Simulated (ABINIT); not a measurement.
```
CELL_PARAMETERS angstrom
     -2.00510     2.44235     2.72873
      2.00510    -2.44235     2.72873
      2.00510     2.44235    -2.72873
ATOMIC_POSITIONS crystal
  La 0.00916 0.00916 0.00000
  C  0.63322 0.50000 0.13322
  C  0.36678 0.50000 0.86678
```

Method of the run: PBEsol, norm-conserving pseudopotentials (PseudoDojo nc-sr-04 PBEsol standard) (plane waves; ABINIT).

The set-up and first iterations of an ABINIT log for LaC2 (Imm2, 3 atoms in the cell):

```
 Symmetries : space group Im m 2 (# 44); Bravais oI (body-center ortho.)

 -outvars: echo values of preprocessed input variables --------
            acell      1.0000000000E+00  1.0000000000E+00  1.0000000000E+00 Bohr
             ecut      5.50000000E+01 Hartree
              ixc     -116133
         kptrlatt        8    0    0      0    8    0      0    0    8
          kptrlen      6.06254981E+01
            natom           3
            nband          15
            ngfft          54      54      54
             nkpt          95
            nstep         100
             nsym           4
           ntypat           2
           occopt           3
            rprim     -3.7890936319E+00  4.6153726005E+00  5.1565466989E+00
                       3.7890936319E+00 -4.6153726005E+00  5.1565466989E+00
                       3.7890936319E+00  4.6153726005E+00 -5.1565466989E+00
          spgroup          44
           tolvrs      1.00000000E-11
           tsmear      3.67493254E-02 Hartree
            typat      1  2  2
             xred      9.1619999990E-03  9.1619999990E-03  0.0000000000E+00
                       6.3322000000E-01  5.0000000000E-01  1.3322000000E-01
                       3.6678000000E-01  5.0000000000E-01  8.6678000000E-01
            znucl       57.00000    6.00000

== DATASET  1 ==================================================================

 Real(R)+Recip(G) space primitive vectors, cartesian coordinates (Bohr,Bohr^-1):
 R(1)= -3.7890936  4.6153726  5.1565467  G(1)=  0.0000000  0.1083336  0.0969641
 R(2)=  3.7890936 -4.6153726  5.1565467  G(2)=  0.1319577  0.0000000  0.0969641
 R(3)=  3.7890936  4.6153726 -5.1565467  G(3)=  0.1319577  0.1083336  0.0000000
 Unit cell volume ucvol=  3.6071238E+02 bohr^3
 Angles (23,13,12)=  1.22596215E+02  1.08396842E+02  9.83771290E+01 degrees

 getcut: wavevector=  0.0000  0.0000  0.0000  ngfft=  54  54  54
         ecut(hartree)=     55.000   => boxcut(ratio)=   2.05073

12 -116133 3 -1 1812                          pspcod,pspxc,lmax,lloc,mmax
     nproj     2     2     2     2

12 -116133 1 -1 1248                          pspcod,pspxc,lmax,lloc,mmax
     nproj     2     2     0     0

   7.17886614E+02                                ecore*ucvol(ha*bohr**3)

_setup2: Arith. and geom. avg. npw (full set) are    7027.834    7027.828
--- !BeginCycle
solver: {iscf: 7, nstep: 100, nline: 4, wfoptalg: 0, }
tolerances: {tolvrs: 1.00E-11, }
...

     iter   Etot(hartree)      deltaE(h)  residm     vres2
 ETOT  1  -46.996321271093    -4.700E+01 7.003E-02 1.974E+03
 ETOT  2  -47.052027704062    -5.571E-02 1.637E-01 1.779E+03
 ETOT  3  -47.193197603740    -1.412E-01 2.990E-02 4.045E+00
 ETOT  4  -47.195255409883    -2.058E-03 4.913E-02 4.594E-01
 ETOT  5  -47.196040603327    -7.852E-04 3.260E-02 1.160E-01
```

**Question.** How does the run end?

**Answer.** The run ended unconverged after 100 iterations. It gives no final result for the task that was set. The log goes on:

```
   [... 91 lines left out ...]
 ETOT 97  -47.198277504500    -4.724E-07 4.805E-05 2.170E-05
 ETOT 98  -47.198277962067    -4.576E-07 9.364E-05 3.341E-05
 ETOT 99  -47.198278409641    -4.476E-07 4.646E-05 5.839E-06
 ETOT  100  -47.198278841557    -4.319E-07 9.026E-05 9.769E-06

 Cartesian components of stress tensor (hartree/bohr^3)
  sigma(1 1)= -5.75468675E-05  sigma(3 2)=  0.00000000E+00
  sigma(2 2)= -1.00801085E-04  sigma(3 1)=  0.00000000E+00
  sigma(3 3)= -3.80452894E-05  sigma(2 1)=  0.00000000E+00
 scprqt:  WARNING -
  nstep=  100 was not enough SCF cycles to converge;
  potential residual=  9.769E-06 exceeds tolvrs=  1.000E-11

 ----iterations are completed or convergence reached----

 reduced coordinates (array xred) for    3 atoms
       0.009161999999      0.009161999999      0.000000000000
       0.633220000002      0.500000000000      0.133220000002
       0.366779999998      0.500000000000      0.866779999998
 cartesian forces (eV/Angstrom) at end:
    1     -0.00000000000000    -0.00000000000000    -0.27661053586444
    2      0.00000000000000     0.28763569317922     0.13830526793222
    3      0.00000000000000    -0.28763569317922     0.13830526793222
 frms,max,avg= 1.7645858E-01 2.8763569E-01   0.000E+00  0.000E+00  3.793E-05 e/A
 length scales=  1.000000000000  1.000000000000  1.000000000000 bohr
              =  0.529177208590  0.529177208590  0.529177208590 angstroms
   [... lines left out ...]
 Fermi (or HOMO) energy (hartree) =   0.24054   Average Vxc (hartree)=  -0.38032
   [... lines left out ...]
internal            : -4.70472508630572E+01
'-kT*entropy'       : -1.51027978499686E-01
total_energy        : -4.71982788415569E+01
total_energy_eV     : -1.28433048308892E+03
band_energy         : -3.20337380431636E+00
...

-Cartesian components of stress tensor (GPa)         [Pressure=  1.9260E+00 GPa]
- sigma(1 1)= -1.69308701E+00  sigma(3 2)=  0.00000000E+00
- sigma(2 2)= -2.96566982E+00  sigma(3 1)=  0.00000000E+00
- sigma(3 3)= -1.11933087E+00  sigma(2 1)=  0.00000000E+00

 Calculation completed.
```

The starting cell comes from a database of computed structures (which also holds hypothetical and non-ambient phases and stackings), without a prior relaxation at this level. Its lattice was rescaled by up to half a per cent. One atom was moved a little off its site on purpose.

The run was DFT, PBEsol, plane waves, norm-conserving pseudopotentials (PseudoDojo nc-sr-04 PBEsol standard). Main settings of its input:

- pseudos = [La.upf, C.upf]
- ecut = 55 Ha
- ixc = -116133
- occopt = 3
- tsmear = 1 eV
- ngkpt = 8 8 8
- nshiftk = 1
- shiftk = 0 0 0
- potentials = PseudoDojo nc-sr-04 PBEsol standard
- nband = 15
- kptopt = 1
- nstep = 100
